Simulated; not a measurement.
Antifluorite Li2Se was calculated with r²SCAN (plane waves, PAW).

Numerical settings: plane-wave cutoff 560 eV, 10×10×10 k mesh, Fermi–Dirac smearing 0.01 eV, scalar-relativistic PAW data made under PBE.

Cell (relaxed at this level):

```xyz
3
Lattice="0.0000 2.9926 2.9926 2.9926 0.0000 2.9926 2.9926 2.9926 0.0000" Properties=species:S:1:pos:R:3 pbc="T T T"
Li     1.4963     1.4963     1.4963
Li     4.4889     4.4889     4.4889
Se     0.0000     0.0000     0.0000
```

**Question.** Give the computed bulk modulus, band gap, smallest direct gap on the k points sampled and pressure derivative B′ of the bulk modulus.

**Answer.** 
bulk modulus: 35.3 GPa
band gap: 3.48 eV (indirect)
smallest direct gap on the k points sampled: 4.10 eV
pressure derivative B′ of the bulk modulus: 3.9

Spin–orbit coupling is not included.

Static lattice: no zero-point or thermal effects.

Cost on a shared machine: roughly 50 core-seconds.

The program is a quantum-chemistry and plane-wave code.
